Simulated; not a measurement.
Consider HfO$_{2}$ in the fluorite structure (space group Fm-3m, No. 225; a = 5.058 Å).

The other end (x = 1) is ZrO₂ in the fluorite structure (space group Fm-3m, No. 225): 10.98 Å³/atom, gap 3.89 eV; this end may not be an ambient phase.

Calculations: r2SCAN, PAW, 500 eV (no SOC).

For the base:

The band gap is 4.30 eV and the volume per atom is 10.79 Å³.

Perturbation: a fraction x = 0.5 of the Hf sites is given to Zr, ordered in a cell of 6 atoms (starting symmetry R-3m) and fully relaxed.

Starting cell:

```xyz
6
Lattice="-2.5370 2.5370 0.0000 -2.5370 0.0000 -2.5370 -5.0739 -2.5370 2.5370" Properties=species:S:1:pos:R:3 pbc="T T T"
Hf     0.0000     0.0000     0.0000
Zr    -5.0739     0.0000     0.0000
O     -6.3424    -1.2685     1.2685
O     -6.3424     1.2685    -1.2685
O     -3.8055    -1.2685     1.2685
O     -3.8055     1.2685    -1.2685
```

Estimate the effect on the gap character.

The gap character (in this cell's own zone, which can be folded) is indirect, F → Γ.

Predict the new mean first-shell distances.

The mean first-shell distances is Hf–O 2.192 Å (end compound 2.190 Å), Zr–O 2.202 Å (end compound 2.204 Å).

Predict the new band gap.

The band gap drops by 0.32 eV (4.30 eV → 3.98 eV).

What happens to the volume per atom?

The volume per atom increases by 0.10 Å³, from 10.79 Å³ to 10.89 Å³.

Each cell is one ordered arrangement of few atoms, which overstates ordering effects compared with a random alloy. Spin-orbit coupling, missing from the scalar runs, can matter with Hf. Stability against distortions was not tested. This is not the structure that HfO2 has at room temperature and ambient pressure. This is not the structure that ZrO2 has at room temperature and ambient pressure. Labels are those of the standard path for the cell's own space group.
